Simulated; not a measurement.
The slab is Ru(0001), 3x3 cell, 3 layers, lowest layer fixed; cell 8.1 x 8.1 Å at 60°; about 4 Å thick over the host's atoms, 9 atoms held. Level of theory: PBE-D3(BJ) (plane waves to 420 eV, PAW). Sampling: 4x4x1 k points. The slab states were run without spin polarisation. Results hold for this slab, coverage and mesh. Barriers come from a climbing-image nudged elastic band between relaxed ends, or a saddle search from its top (force threshold 0.05 eV/Å), without zero-point or thermal terms. The saddle order is not shown. The ends were relaxed from one prepared geometry each.

The reaction: the adsorbed fragment of CF2 loses a further F, starting from the product of an earlier step (CF2 dissociates at its C-F bond, F on Ru and C on Ru (to a Ru site 2.7 Å from the first)).

Start:

```
atom     x (Å)   y (Å)  z (Å)
------  ------  ------  -----
Ru(0)   -0.041   0.012  5.209
Ru(1)    2.695   1.556  3.088
Ru(3)    1.348   2.392  5.143
Ru(6)    2.645   4.664  5.132
Ru(9)    2.743   0.016  5.212
Ru(15)   1.348  -2.383  5.231
Ru(19)   0.003   1.557  3.090
Ru(22)   1.350   3.896  3.063
Ru(24)   0.053   4.664  5.132
C(a0)    1.354  -0.751  6.433
F(a1)    1.346  -3.953  6.831
F(a2)    1.352  -0.790  7.769
```

End:

```
atom     x (Å)   y (Å)  z (Å)
------  ------  ------  -----
Ru(0)   -0.067   0.033  5.207
Ru(1)    2.695   1.555  3.099
Ru(3)    1.348   2.406  5.138
Ru(6)    2.638   4.657  5.125
Ru(9)    2.770   0.036  5.208
Ru(15)   1.348  -2.392  5.201
Ru(19)   0.004   1.554  3.099
Ru(22)   1.350   3.895  3.050
Ru(24)   0.061   4.656  5.126
C(a0)    1.354  -0.730  6.220
F(a1)    1.352  -4.047  6.841
F(a2)    1.326   3.869  6.843
```

Both ends are nearly mirror-symmetric about x = 1.35 Å, so the top has an equivalent mirror image.

Task: Give the geometry at the top of the path, for the route on which F(a2) leaves towards smaller x.

Result: 
```
atom    x (Å)  y (Å)  z (Å)
------  -----  -----  -----
Ru(0)   -0.09   0.05   5.21
Ru(1)    2.69   1.56   3.09
Ru(3)    1.34   2.40   5.14
Ru(6)    2.64   4.67   5.13
Ru(9)    2.76   0.06   5.20
Ru(15)   1.33  -2.39   5.22
Ru(19)   0.00   1.56   3.10
Ru(22)   1.35   3.90   3.07
Ru(24)   0.05   4.66   5.13
C(a0)    1.42  -0.76   6.24
F(a1)    1.36  -4.03   6.83
F(a2)    0.14  -0.10   7.35
```
It lies 1.11 eV over the start.
